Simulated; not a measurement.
Base system: SnO$_{2}$ in the rutile structure (space group P4_2/mnm, No. 136).

```
CELL_PARAMETERS angstrom
      4.76860     0.00000     0.00000
      0.00000     4.76860     0.00000
      0.00000     0.00000     3.21130
ATOMIC_POSITIONS crystal
  Sn 0.50000 0.50000 0.50000
  Sn 0.00000 0.00000 0.00000
  O  0.30629 0.30629 0.00000
  O  0.69371 0.69371 0.00000
  O  0.80629 0.19371 0.50000
  O  0.19371 0.80629 0.50000
```

The other end (x = 1) is SnS2 in the rutile structure (space group P4_2/mnm, No. 136; a hypothetical phase, not in the database extracts checked): 23.26 Å³/atom, gap zero; this end may not be an ambient phase.

Computed with PBEsol/PAW, scalar-relativistic without spin-orbit coupling, earlier PAW set.

For the base:

- Band gap = 0.92 eV
- Gap character = direct at Γ
- Volume per atom = 12.17 Å³

The change: S replaces 62.5 % of the O, ordered in a cell of 12 atoms (starting symmetry Pm) and fully relaxed.

Tabulated Pauling electronegativity and covalent radius: O 3.44, 0.66 Å; S 2.58, 1.05 Å.

Starting cell:

```yaml
crystal:
  lattice:
    - [0.00000, 0.00000, -3.73203]
    - [-5.54186, -5.54186, 0.00000]
    - [-5.54186, 5.54186, 0.00000]
  atoms:
    - { symbol: Sn, position: [0.50000, 0.50000, 0.00000] }
    - { symbol: Sn, position: [0.50000, 0.00000, 0.50000] }
    - { symbol: Sn, position: [0.00000, 0.00000, 0.00000] }
    - { symbol: Sn, position: [0.00000, 0.50000, 0.50000] }
    - { symbol: O, position: [0.00000, 0.69371, 0.00000] }
    - { symbol: S, position: [0.00000, 0.19371, 0.50000] }
    - { symbol: S, position: [0.00000, 0.30629, 0.00000] }
    - { symbol: S, position: [0.00000, 0.80629, 0.50000] }
    - { symbol: S, position: [0.50000, 0.50000, 0.69371] }
    - { symbol: S, position: [0.50000, 0.00000, 0.19371] }
    - { symbol: O, position: [0.50000, 0.50000, 0.30629] }
    - { symbol: O, position: [0.50000, 0.00000, 0.80629] }
```

Problem. Predict the new mixing energy, band gap, gap character and volume per atom.

Solution. The mixing energy is +0.07 eV/atom (to 0.01 eV only: unlike meshes or grids) (against an end that may be hypothetical); the band gap falls by 0.28 eV to 0.64 eV; the gap character (in this cell's own zone, which can be folded) changes from direct at Γ to indirect, D–B (71 % along) → Γ; the volume per atom increases by 6.90 Å³, from 12.17 Å³ to 19.07 Å³.

These are small ordered cells, not random alloys; other orderings at the same x differ. No phonon test of stability was made. The base started in Pnnm and relaxed to P4_2/mnm at this level. All final runs are without spin polarisation. Under x(S) = 0.625, 12 atoms, Pm the cell changed shape so far that it is another structure. The zero or small gap of SnS2 can change with the level of theory. Labels are those of the standard path for the cell's own space group.
